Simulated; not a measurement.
Consider a (0001) superlattice of 6 layers of GaAs and 6 of InP (both in the wurtzite type), in-plane lattice that of GaAs; the cell holds Ga6As6In6P6 (GaAs and InP held in this type, which need not be the stable form).

Computed with PBE (plane waves to 420 eV, PAW). Spin–orbit coupling is left out; PBE gaps are too small against experiment. Its k-point mesh 9×9×1, Fermi–Dirac width 0.01 eV.

Problem. Predict its period and gap.

Solution. 
| Quantity | Result |
|---|---|
| period | 41.21 Å |
| in-plane lattice vector | 4.050 Å |
| strain of bulk InP held on this lattice, in plane and along the normal | -3.74 %, then +2.07 % |
| PBE gap of the superlattice over the mesh and listed points off it | under 0.05 eV |
